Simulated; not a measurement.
This concerns the formation energy of Bi49Sb5 (P1) from the elements. Reaction: 5 Sb (R-3m) + 49 Bi (R-3m) → Bi49Sb5 (P1). A negative value means that the right-hand side lies lower. The value is per atom of the solid.

Bi49Sb5 (P1), 54 atoms in the cell; a model of the dilute alloy with one chosen placement of Sb on the sites of a supercell of the R-3m bismuth structure, not a measured ordered compound; relaxed, k-point mesh 5×5×5 on the run's own vectors.
```
CELL_PARAMETERS angstrom
     13.97796    -0.60957    -0.41189
      7.04678    11.56689    -0.22165
      7.05513     3.84699    10.90408
ATOMIC_POSITIONS crystal
  Bi 0.09295 0.08114 0.08092
  Bi 0.23709 0.25439 0.25397
  Bi 0.09285 0.08070 0.41183
  Bi 0.23842 0.25449 0.58703
  Bi 0.09618 0.07882 0.74598
  Bi 0.23736 0.25393 0.92129
  Bi 0.09380 0.41096 0.08055
  Sb 0.23625 0.58853 0.25442
  Bi 0.09896 0.41541 0.40966
  Bi 0.23527 0.59095 0.58981
  Bi 0.09589 0.41229 0.74617
  Bi 0.23406 0.58905 0.91862
  Bi 0.09859 0.74261 0.08232
  Bi 0.23654 0.92169 0.25394
  Bi 0.09783 0.74249 0.41010
  Bi 0.23352 0.91924 0.58868
  Sb 0.09742 0.74493 0.74542
  Bi 0.23633 0.92245 0.92261
  Bi 0.43307 0.07734 0.08125
  Bi 0.57014 0.25511 0.25382
  Bi 0.43153 0.07575 0.40999
  Bi 0.56945 0.25600 0.58549
  Bi 0.42960 0.07846 0.74591
  Bi 0.57192 0.25694 0.92070
  Bi 0.42712 0.41435 0.08029
  Bi 0.57007 0.58817 0.25402
  Bi 0.42629 0.41436 0.41150
  Bi 0.57377 0.58582 0.58824
  Bi 0.42996 0.41204 0.74586
  Bi 0.57315 0.58552 0.91959
  Bi 0.42828 0.74273 0.07938
  Sb 0.56921 0.92193 0.25453
  Bi 0.43308 0.74759 0.41139
  Bi 0.57164 0.92106 0.58667
  Bi 0.43029 0.74482 0.74590
  Bi 0.56981 0.91920 0.92248
  Bi 0.76128 0.07633 0.07929
  Sb 0.90291 0.25483 0.25437
  Bi 0.76657 0.08083 0.41138
  Bi 0.90217 0.25712 0.59023
  Bi 0.76322 0.07818 0.74604
  Bi 0.90003 0.25589 0.91908
  Bi 0.76627 0.41107 0.08115
  Bi 0.90364 0.58812 0.25394
  Bi 0.76529 0.40892 0.40994
  Bi 0.90010 0.58564 0.58902
  Sb 0.76381 0.41144 0.74557
  Bi 0.90547 0.59030 0.92045
  Bi 0.76111 0.74755 0.08018
  Bi 0.90343 0.92157 0.25393
  Bi 0.75999 0.74707 0.41161
  Bi 0.90729 0.91920 0.58818
  Bi 0.76322 0.74533 0.74603
  Bi 0.90653 0.91931 0.91928
```

Sb (R-3m), 2 atoms in the cell, k-point mesh 10×10×10 on the run's own vectors. Conventional cell: a = b = 4.324 Å, c = 11.050 Å, α = β = 90.00°, γ = 120.00°.

Bi (R-3m), 2 atoms in the cell, k-point mesh 16×16×16 on the run's own vectors. Conventional cell: a = 4.532 Å, b = 4.532 Å, c = 11.652 Å, α = 90.00°, β = 90.00°, γ = 120.00°.

All numbers come from an electronic-structure code, plane waves with PAW, the program's default PAW set, cutoff 420 eV, 500 eV for r2SCAN. The structures are at rest with PBE+D3(BJ); other levels are single points on them. Neutral cells; Fermi-Dirac smearing of at most 0.10 eV in the solids, energies taken to zero width. The lattices are those relaxed with PBE+D3(BJ), so at other levels the solids can be strained, which adds to the spread. Larger cells are relaxed from a start prepared with the learned potential CHGNet, on a coarser mesh till forces fall under 0.03 eV/Å, which some starts already meet. A dispersion term (D3(BJ), or D4 for r2SCAN) was computed beside these levels and is taken off wherever the name lacks it. No zero-point or thermal terms. The structures are the rest points that the relaxations reached, not proven lowest. Spin-orbit coupling is left out.

**Question.** Predict the value from r2SCAN+D4.

**Answer.** 0.00 eV/atom, for 5 Sb (R-3m) + 49 Bi (R-3m) → Bi49Sb5 (P1).

**Question.** What do the other levels give, and how wide is the spread?

**Answer.** 
| Level | value (eV/atom) | less r2SCAN+D4 |
|---|---|---|
| PBE+D3(BJ) | 0.00 | 0.00 |
| r2SCAN | 0.00 | 0.00 |

The levels span only 0.00 eV/atom, too little to tell them apart.
